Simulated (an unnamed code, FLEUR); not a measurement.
An unnamed-code input for a self-consistent single point of RhCl₃ (C2/m, 8 atoms in the cell) (DFT, LDA (PW92), plane waves, PAW files made with PBE):

Unnamed-code input:
```yaml
# RhCl3
crystal:
  lattice:
    - [3.000275, -5.196550, 0.000000]
    - [3.000275, 5.196550, 0.000000]
    - [-1.959873, 0.000000, 5.883126]
  atoms:
    - { symbol: Rh, position: [0.166640, 0.833360, 0.000000] }
    - { symbol: Rh, position: [0.833360, 0.166640, 0.000000] }
    - { symbol: Cl, position: [0.924220, 0.572800, 0.223170] }
    - { symbol: Cl, position: [0.075780, 0.427200, 0.776830] }
    - { symbol: Cl, position: [0.427200, 0.075780, 0.776830] }
    - { symbol: Cl, position: [0.572800, 0.924220, 0.223170] }
    - { symbol: Cl, position: [0.778310, 0.778310, 0.776180] }
    - { symbol: Cl, position: [0.221690, 0.221690, 0.223820] }
basis:
  ecutwfc: 420.0
kpoints:
  mp_grid: { grid: [4, 4, 3] }
hamiltonian:
  xc: lda
  pseudopotentials: { paw: { folder: ./paw }, kind: paw }
scf:
  occupations: { method: fixed }
output:
  forces: true
  eigenvalues: true
  stress: true
```

**Question.** Translate this input to FLEUR.

**Answer.** This is the input that was run; spellings and numerical settings could be chosen otherwise.

Input of the input generator:

```
scf RhCl3
&input film=f /
5.6696980486 -9.8200562929 -0.0000000000
5.6696980486 9.8200562929 0.0000000000
-3.7036232090 0.0000000000 11.1174968967
1.0
1.0 1.0 1.0

8
45 0.1666400000 0.8333600000 0.0000000000
45 0.8333600000 0.1666400000 0.0000000000
17 0.9242200000 0.5728000000 0.2231700000
17 0.0757800000 0.4272000000 0.7768300000
17 0.4272000000 0.0757800000 0.7768300000
17 0.5728000000 0.9242200000 0.2231700000
17 0.7783100000 0.7783100000 0.7761800000
17 0.2216900000 0.2216900000 0.2238200000

&comp jspins=1 /
&exco xctyp='vwn' /
&kpt div1=4 div2=4 div3=3 gamma=t /
&end /
```

```xml
<?xml version="1.0" encoding="UTF-8" standalone="no"?>
<fleurInput fleurInputVersion="0.39">
   <comment>
      scf RhCl3                                                                                           
   </comment>
   <calculationSetup>
      <cutoffs Kmax="4.0" Gmax="16.0" GmaxXC="16.0" numbands="0"/>
      <scfLoop itmax="60" minDistance="0.00001" maxIterBroyd="15" imix="Anderson" alpha="0.05" precondParam="0.0" spinf="2.0"/>
      <coreElectrons ctail="T" frcor="F" kcrel="0" coretail_lmax="0"/>
      <xcFunctional name="vwn" relativisticCorrections="F"/>
      <magnetism jspins="1"/>
      <soc l_soc="F" theta="0.0" phi="0.0" spav="F"/>
      <expertModes spex="0" secvar="F"/>
      <geometryOptimization l_f="T" forcealpha="1.0" forcemix="BFGS" epsdisp="0.00001" epsforce="0.00001"/>
      <ldaU l_linMix="F" mixParam="0.05" spinf="1.0"/>
   </calculationSetup>
   <cell>
      <bzIntegration valenceElectrons="72.0" mode="hist" fermiSmearingEnergy="0.0001">
         <kPointListSelection listName="default-1"/>
         <!-- k-points included here -->
         <xi:include xmlns:xi="http://www.w3.org/2001/XInclude" href="kpts.xml"> </xi:include>
      </bzIntegration>
      <!-- symmetry operations included here -->
      <xi:include xmlns:xi="http://www.w3.org/2001/XInclude" href="sym.xml"> </xi:include>
      <bulkLattice scale="1.0">
         <bravaisMatrix>
            <row-1>    5.6696980485999999    -9.8200562929000004     0.0000000000000000</row-1>
            <row-2>    5.6696980485999999     9.8200562929000004     0.0000000000000000</row-2>
            <row-3>   -3.7036232089999999     0.0000000000000000    11.1174968967000005</row-3>
         </bravaisMatrix>
      </bulkLattice>
   </cell>
   <atomSpecies>
      <species name="Rhodium (Rh)" element="Rh" atomicNumber="45">
         <mtSphere radius="2.51" gridPoints="867" logIncrement="0.015"/>
         <atomicCutoffs lmax="10" lnonsphr="8"/>
         <electronConfig flipSpins="F">
            <coreConfig>(1s1/2) (2s1/2) (2p1/2) (2p3/2) (3s1/2) (3p1/2) (3p3/2) (4s1/2) (3d3/2) (3d5/2)</coreConfig>
            <valenceConfig>(4p1/2) (4p3/2) (5s1/2) (4d3/2) (4d5/2)</valenceConfig>
            <stateOccupation state="(5s1/2)" spinUp="0.5" spinDown="0.5"/>
            <stateOccupation state="(4d3/2)" spinUp="1.6" spinDown="1.6"/>
            <stateOccupation state="(4d5/2)" spinUp="2.4" spinDown="2.4"/>
         </electronConfig>
         <energyParameters s="5" p="5" d="4" f="4"/>
         <lo type="SCLO" l="1" n="4" eDeriv="0"/>
      </species>
      <species name="Chlorine (Cl)" element="Cl" atomicNumber="17">
         <mtSphere radius="1.64" gridPoints="565" logIncrement="0.02"/>
         <atomicCutoffs lmax="6" lnonsphr="4"/>
         <electronConfig flipSpins="F">
            <coreConfig>(1s1/2) (2s1/2) (2p1/2) (2p3/2)</coreConfig>
            <valenceConfig>(3s1/2) (3p1/2) (3p3/2)</valenceConfig>
            <stateOccupation state="(3p1/2)" spinUp="0.8333333333333" spinDown="0.8333333333333"/>
            <stateOccupation state="(3p3/2)" spinUp="1.6666666666667" spinDown="1.6666666666667"/>
         </electronConfig>
         <energyParameters s="3" p="3" d="3" f="4"/>
      </species>
   </atomSpecies>
   <atomGroups>
      <atomGroup species="Rhodium (Rh)">
         <relPos label="                   1">.1666400000 -.1666400000 .0000000000</relPos>
         <relPos label="                   2">-.1666400000 .1666400000 .0000000000</relPos>
         <force calculate="T" relaxXYZ="TTT"/>
      </atomGroup>
      <atomGroup species="Chlorine (Cl)">
         <relPos label="                   3">-.0757800000 -.4272000000 .2231700000</relPos>
         <relPos label="                   4">.0757800000 .4272000000 -.2231700000</relPos>
         <relPos label="                   5">.4272000000 .0757800000 -.2231700000</relPos>
         <relPos label="                   6">-.4272000000 -.0757800000 .2231700000</relPos>
         <force calculate="T" relaxXYZ="TTT"/>
      </atomGroup>
      <atomGroup species="Chlorine (Cl)">
         <relPos label="                   7">-.2216900000 -.2216900000 -.2238200000</relPos>
         <relPos label="                   8">.2216900000 .2216900000 .2238200000</relPos>
         <force calculate="T" relaxXYZ="TTT"/>
      </atomGroup>
   </atomGroups>
   <output dos="F" band="F" slice="F">
      <checks vchk="F" cdinf="F"/>
      <bandDOS minEnergy="-.5*Htr" maxEnergy="0.5*Htr" sigma="0.015" storeEVData="T"/>
      <vacuumDOS vacdos="F" integ="F" star="F" nstars="0" locx1="0.0" locy1="0.0" locx2="0.0" locy2="0.0" nstm="0" tworkf="0.0"/>
      <unfoldingBand unfoldBand="F" supercellX="1" supercellY="1" supercellZ="1"/>
      <plotting iplot="0" polar="F">
         <plot TwoD="T" vec1="  1.0  0.0  0.0" vec2="  0.0  1.0  0.0" vec3="  0.0  0.0  1.0" zero="  0.0  0.0  0.0" file="plot"/>
      </plotting>
      <chargeDensitySlicing numkpt="0" minEigenval="0.0" maxEigenval="0.0" nnne="0" pallst="F"/>
      <specialOutput eonly="F"/>
      <magneticCircularDichroism mcd="F" energyLo="-10.0" energyUp="0.0"/>
   </output>
  <!-- We include the file relax.xml here to enable relaxations (see documentation) -->
  <xi:include xmlns:xi="http://www.w3.org/2001/XInclude" href="relax.xml"> <xi:fallback/> </xi:include>
</fleurInput>
```

Basis, cutoffs, solver keys and any potentials are the target program's own. This input uses DFT, LDA (Vosko-Wilk-Nusair), all-electron FLAPW (FLEUR), scalar-relativistic valence. LDA parametrisations can differ slightly between programs.

The starting cell comes from a database of computed structures (which also holds hypothetical and non-ambient phases and stackings), without a prior relaxation at this level.
